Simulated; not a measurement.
A 64-atom cell of P on the Si site in silicon, charge +1, off equilibrium (a step of a relaxation). These are PBE, PAW (plane waves to 420 eV) values and carry that method's errors. 2×2×2 shifted k-points, no spin polarisation. The relaxation began from host sites, with small random moves.

```
64
Lattice="10.940 0.000 0.000 0.000 10.940 0.000 0.000 0.000 10.940" Properties=species:S:1:pos:R:3 pbc="T T T"
P     -0.049    -0.017    -0.030
Si    -0.036     2.730     2.687
Si     1.368     1.309     1.356
Si     1.372     4.103     4.095
Si     2.690     0.040     2.740
Si     2.710     2.685    -0.023
Si     4.107     1.361     4.098
Si     4.107     4.095     1.367
Si     0.003    -0.004     5.463
Si    -0.054     2.762     8.206
Si     1.361     1.362     6.834
Si     1.360     4.098     9.575
Si     2.782     0.037     8.205
Si     2.733     2.733     5.461
Si     4.108     1.371     9.579
Si     4.099     4.097     6.832
Si     0.000     5.478    -0.005
Si     0.036     8.242     2.766
Si     1.367     6.842     1.360
Si     1.362     9.566     4.105
Si     2.736     5.472     2.726
Si     2.782     8.174    -0.022
Si     4.106     6.842     4.096
Si     4.099     9.573     1.376
Si    -0.002     5.469     5.461
Si    -0.041     8.206     8.161
Si     1.366     6.844     6.831
Si     1.324     9.591     9.609
Si     2.732     5.468     8.213
Si     2.732     8.199     5.476
Si     4.100     6.832     9.579
Si     4.103     9.565     6.842
Si     5.472     0.007     0.005
Si     5.468     2.744     2.734
Si     6.831     1.371     1.362
Si     6.843     4.096     4.106
Si     8.204     0.052     2.764
Si     8.177     2.723     0.052
Si     9.569     1.362     4.096
Si     9.570     4.111     1.369
Si     5.471     0.006     5.464
Si     5.465     2.741     8.202
Si     6.830     1.362     6.839
Si     6.837     4.096     9.579
Si     8.239     0.045     8.185
Si     8.211     2.741     5.468
Si     9.517     1.384     9.556
Si     9.565     4.106     6.840
Si     5.462     5.468     0.004
Si     5.466     8.197     2.736
Si     6.829     6.840     1.365
Si     6.840     9.567     4.109
Si     8.211     5.463     2.733
Si     8.146     8.198    -0.009
Si     9.581     6.839     4.099
Si     9.536     9.620     1.363
Si     5.472     5.469     5.479
Si     5.465     8.199     8.200
Si     6.832     6.835     6.844
Si     6.845     9.574     9.577
Si     8.201     5.468     8.213
Si     8.209     8.212     5.465
Si     9.569     6.846     9.573
Si     9.577     9.566     6.833
```

Problem. Which atoms (counted from 1) feel the largest forces, and how much energy is released by the end of this relaxation?

Solution. 
```csv
atom,Fx,Fy,Fz,size (eV/Å)
Si5,0.56,-0.97,0.13,1.13
Si45,-0.51,-0.97,0.04,1.10
Si22,-0.74,0.55,0.53,1.07
Si3,-0.69,0.62,-0.34,0.98
Si28,0.53,-0.31,-0.70,0.93
Si18,-0.45,-0.27,-0.73,0.90
```
Relaxation lowers the energy by 0.38 eV.
